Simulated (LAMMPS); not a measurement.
LAMMPS 22 Jul 2025, classical MD, EAM (Cu_mishin1.eam.alloy): Cu, 2916 atoms.

```json
{
  "task": "MD, nve",
  "potential": "EAM, Cu_mishin1.eam.alloy",
  "copies_of_the_repeat_unit": "9×9×9",
  "shape (slab and sphere leave vacuum in the box)": "bulk",
  "steps": "2000",
  "timestep": "2 fs",
  "thermo": "50",
  "newton": "on (default)",
  "atom_modify sort (bins of 2 Å where set)": "1000 (default)",
  "comm_style": "brick (default)",
  "box": "32.5 × 32.5 × 32.5 Å",
  "start": "generated fcc lattice, warmed in an untimed run"
}
```

All runs start from one configuration, warmed at this fixed volume for 1000 steps under a thermostat at 100 K. The run at a skin of 2 Å has a mean temperature of 99.9 K and a mean pressure of 0.6 GPa.

Single runs; times are not shown.

With neigh_modify every 1 delay 0 check yes, skins of 0.1, 0.3, 0.5, 1, 1.5, 2, 3 Å were run. Further schedules:
- skin 2 Å, every 1 delay 10 check yes
- skin 0.3 Å, every 20 delay 0 check no
- skin 1 Å, every 100 delay 0 check no
- skin 1 Å, every 10 delay 0 check yes
- skin 0.3 Å, every 10 delay 0 check yes
- skin 1 Å, every 20 delay 0 check no
- skin 0.3 Å, every 1 delay 10 check yes

A schedule rebuilds too seldom if it shows a dangerous build, rebuilds less often than the check at every step does at that skin, or fails.

Problem. Name the settings that rebuild less often than the motion of the atoms asks.

Solution. With the check at every step the rebuilds are 369 at 0.1 Å, 125 at 0.3 Å, 68 at 0.5 Å, 0 at 1 Å, 0 at 1.5 Å, 0 at 2 Å, 0 at 3 Å. Too seldom: skin 0.3 Å, every 20 delay 0 check no; skin 0.3 Å, every 10 delay 0 check yes.

| setting | rebuilds | dangerous builds | list entries an atom | change of the total energy (meV/atom) |
|---|---|---|---|---|
| skin 0.1 Å, every 1 delay 0 check yes | 369 | — | 27.5 | under 0.001 |
| skin 0.3 Å, every 1 delay 0 check yes | 125 | — | 38.1 | under 0.001 |
| skin 0.5 Å, every 1 delay 0 check yes | 68 | — | 39.0 | under 0.001 |
| skin 1 Å, every 1 delay 0 check yes | 0 | — | 43.0 | under 0.001 |
| skin 1.5 Å, every 1 delay 0 check yes | 0 | — | 67.0 | under 0.001 |
| skin 2 Å, every 1 delay 0 check yes | 0 | — | 70.1 | under 0.001 |
| skin 3 Å, every 1 delay 0 check yes | 0 | — | 108 | under 0.001 |
| skin 2 Å, every 1 delay 10 check yes | 0 | 0 | 70.1 | under 0.001 |
| skin 0.3 Å, every 20 delay 0 check no | 100 | not counted | 38.1 | under 0.001 |
| skin 1 Å, every 100 delay 0 check no | 20 | not counted | 43.0 | under 0.001 |
| skin 1 Å, every 10 delay 0 check yes | 0 | 0 | 43.0 | under 0.001 |
| skin 0.3 Å, every 10 delay 0 check yes | 100 | 0 | 38.1 | under 0.001 |
| skin 1 Å, every 20 delay 0 check no | 100 | not counted | 43.0 | under 0.001 |
| skin 0.3 Å, every 1 delay 10 check yes | 125 | 0 | 38.1 | under 0.001 |

Where the energy changes as in the checked runs, the late rebuilds cost nothing that shows in this run. List entries are as LAMMPS prints them (Ave neighs/atom).
